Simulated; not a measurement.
Base system: PbS in the rock salt structure (space group Fm-3m, No. 225; a = 5.9027 Å). Axes: x, y, z lie along the cube axes.

Now apply this change: 1 GPa uniaxial compression along x; all other stress components relax to zero.

Levels (PAW): PBEsol (420 eV, no spin-orbit coupling); r2SCAN (500 eV, no spin-orbit coupling); HSE06 (420 eV, scalar-relativistic without spin-orbit coupling); PBEsol+SOC (420 eV, noncollinear with spin-orbit coupling); HSE06+SOC (420 eV, with spin-orbit coupling).

One geometry, relaxed with PBEsol, under each level:

Notes on the quantities. electron mass: principal values.

| level | band gap | lowest conduction level above the VBM at special points | electron mass | pressure |
|---|---|---|---|---|
| PBEsol | 0.17 eV | N 0.17 eV; G 2.06 eV; R 2.06 eV; P 2.10 eV | 0.064, 0.14, 0.15 mₑ | 0.33 GPa |
| r2SCAN | 0.53 eV | N 0.53 eV; G 2.39 eV; R 2.39 eV; P 2.44 eV | 0.15, 0.16, 0.17 mₑ | 2.64 GPa |
| HSE06 | 0.69 eV | N 0.69 eV; G 2.68 eV; R 2.68 eV; Γ 6.00 eV | – | – |
| PBEsol+SOC | 0.26 eV | N 0.26 eV; G 2.07 eV; R 2.07 eV; P 2.09 eV | – | -0.18 GPa |
| HSE06+SOC | 0.19 eV | N 0.19 eV; G 2.38 eV; R 2.38 eV; Γ 4.19 eV | – | – |

The other levels were not relaxed again; they use the same geometry. HSE06 was sampled on its mesh, a few special points and the semilocal edge points, so its gap is an upper bound. The spin-orbit shifts are approximate. Spin-orbit coupling pulls the band edges at N together, as the HSE06 rows show. PBEsol's gap is too small to take this shift, so its edges cross: the 0.26 eV under PBEsol+SOC is an inverted gap, with the two edge states swapped, and not a widened one. With Pb present, leaving out spin-orbit coupling can shift gaps and masses markedly. Masses are band curvatures over ±0.01 Å⁻¹ around the edge. Each relaxation kept the symmetry of its starting cell; stability was not tested. Gaps this small are within the error of the level of theory; whether a gap is open can change with it. k-point labels follow each cell's own Brillouin zone.
